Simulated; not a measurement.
We consider CsCl-type RbAu, described by PBEsol (plane waves, PAW).

Settings: plane-wave cutoff 520 eV, 8×8×8 k mesh, Fermi–Dirac smearing 0.01 eV, scalar-relativistic PAW data made under PBE.

Cell (relaxed at this level):

```cif
data_AuRb
_chemical_formula_sum 'Rb1 Au1'
_space_group_name_H-M_alt 'Pm-3m'
_space_group_IT_number 221
_space_group_name_Hall '-P 4 2 3'
_cell_length_a 4.02220
_cell_length_b 4.02220
_cell_length_c 4.02220
_cell_angle_alpha 90.000
_cell_angle_beta 90.000
_cell_angle_gamma 90.000
loop_
_atom_site_label
_atom_site_type_symbol
_atom_site_symmetry_multiplicity
_atom_site_Wyckoff_symbol
_atom_site_fract_x
_atom_site_fract_y
_atom_site_fract_z
_atom_site_occupancy
Rb1 Rb 1 b 0.50000 0.50000 0.50000 1
Au1 Au 1 a 0.00000 0.00000 0.00000 1
```

### Question
Give the computed band gap, smallest direct gap on the k points sampled, direct gap at Γ and bulk modulus B0.

### Answer

* **band gap**: 0.01 eV (under three smearing widths, so not firm)
* **smallest direct gap on the k points sampled**: 1.40 eV
* **direct gap at Γ**: 7.30 eV
* **bulk modulus B0**: 15.8 GPa

Note: the bulk modulus is −V dP/dV from two relaxed cells at ±2 % in volume; the volume lies 5 % below that of the published cell.

Spin–orbit coupling is not included; it can close the smallest gap of 0.01 eV.

The result took roughly 30 core-seconds.
